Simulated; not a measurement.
MgSe: response to strain

Base system: MgSe in the rock salt structure (space group Fm-3m, No. 225).

```yaml
crystal:
  lattice:
    - [0.00000, 2.75415, 2.75415]
    - [2.75415, 0.00000, 2.75415]
    - [2.75415, 2.75415, 0.00000]
  atoms:
    - { symbol: Se, position: [0.00000, 0.00000, 0.00000] }
    - { symbol: Mg, position: [0.50000, 0.50000, 0.50000] }
```

Cartesian axes are those of the cell as printed.

Strains are applied to the cell and any free atomic positions relax; under biaxial strain the out-of-plane vector relaxes too.

Calculations: PBE/PAW, without spin-orbit coupling, earlier PAW set.

Candidates:
(a) isotropic strain −1.32 %
(b) biaxial strain +2.61 %, plane normal [001], relaxed out of plane
(c) tensor shear ε_yz = −3.66 %

Notes on the quantities. energy relative to the base: free energy F.

Question: Order them by energy relative to the base, lowest first.

Answer: (a) isotropic strain −1.32 % (+6.4 meV/atom), (b) biaxial strain +2.61 %, plane normal [001], relaxed out of plane (+10 meV/atom), (c) tensor shear ε_yz = −3.66 % (+15 meV/atom)

Stability against distortions was not tested.
